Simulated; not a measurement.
Partial pair distribution functions of a relaxed model of amorphous alumina (Al32O48), broadened by 0.06 Å; density 2.97 g/cm³. Level of theory: PBE, scalar-relativistic without spin-orbit coupling (plane waves to 420 eV, PAW).

A CHGNet melt-quench gave the starting glass, which DFT then relaxed. O atoms were pushed apart under 1.9 Å during the dynamics, to hinder bonds among them. The hot cell started wider than the set density and was brought back towards it in steps. It is the lowest in DFT energy of 2 quenches. It is a model cell: composition and starting density were chosen by hand, and all elements were melted together. No dispersion term was used. A short ab initio anneal came between quench and relaxation. Its density started from a set value of 2.90 and ended at 2.97 g/cm³. The simulated quench (nominally 280 K/ps over its main leg) is rapid and tends to freeze in more defects than a deposited or slowly cooled glass has. Values belong to this one cell and scatter from quench to quench. Volume and shape were free in the relaxation.

| r (Å) | g Al-O | g Al-Al | g O-O |
|---|---|---|---|
| 1.50 | 0.00 | 0.00 | 0.00 |
| 1.60 | 0.27 | 0.00 | 0.00 |
| 1.70 | 3.58 | 0.00 | 0.00 |
| 1.80 | 9.09 | 0.00 | 0.00 |
| 1.90 | 5.12 | 0.00 | 0.00 |
| 2.00 | 1.33 | 0.00 | 0.00 |
| 2.10 | 0.53 | 0.00 | 0.00 |
| 2.20 | 0.24 | 0.00 | 0.00 |
| 2.30 | 0.09 | 0.00 | 0.05 |
| 2.40 | 0.03 | 0.00 | 0.59 |
| 2.50 | 0.03 | 0.16 | 1.30 |
| 2.60 | 0.16 | 0.62 | 1.54 |
| 2.70 | 0.14 | 1.08 | 2.49 |
| 2.80 | 0.16 | 1.34 | 3.20 |
| 2.90 | 0.28 | 1.63 | 3.21 |
| 3.00 | 0.35 | 2.22 | 2.23 |
| 3.10 | 0.42 | 3.26 | 1.35 |
| 3.20 | 0.68 | 2.52 | 1.15 |
| 3.30 | 0.88 | 2.02 | 1.00 |
| 3.40 | 1.05 | 1.68 | 0.77 |
| 3.50 | 1.02 | 0.96 | 0.43 |
| 3.60 | 1.05 | 0.73 | 0.44 |
| 3.70 | 1.25 | 0.66 | 0.55 |
| 3.80 | 1.20 | 0.46 | 0.42 |
| 3.90 | 1.24 | 0.41 | 0.55 |
| 4.00 | 1.29 | 0.31 | 0.68 |
| 4.10 | 1.46 | 0.51 | 0.65 |
| 4.20 | 1.61 | 0.65 | 0.48 |
| 4.30 | 1.64 | 0.80 | 0.45 |
| 4.40 | 1.62 | 0.79 | 0.64 |
| 4.50 | 1.60 | 0.70 | 0.98 |
| 4.60 | 1.33 | 0.83 | 1.19 |
| 4.70 | 0.92 | 0.84 | 1.23 |

Within 2.38 Å each Al has 4.53 O neighbours on average.
